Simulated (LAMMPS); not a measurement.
Dislocation glide with the stress varied; first case: a periodic row of edge dislocations in Cu (fcc), 140 Å apart on the (111) plane, under a shear stress of 50 MPa at 300 K (19620 atoms).

Method: classical MD, pair style eam, the elements' _smf7.eam files (smf7) (LAMMPS).

| stress (MPa) | speed | drag |
|---|---|---|
| 50 | 650 ± 15 m/s | 2.0e-5 Pa s |
| 100 | 1300 ± 5 m/s | 2.0e-5 Pa s |
| 200 | 1449 ± 4 m/s | 3.5e-5 Pa s |

Caution (row 200): the drag, taken as τ b / v, is the same at 50 and 100 MPa but higher at 200 MPa, so the last value is not the low-speed coefficient.

The ± values are statistical; the model's systematic error is not in them.
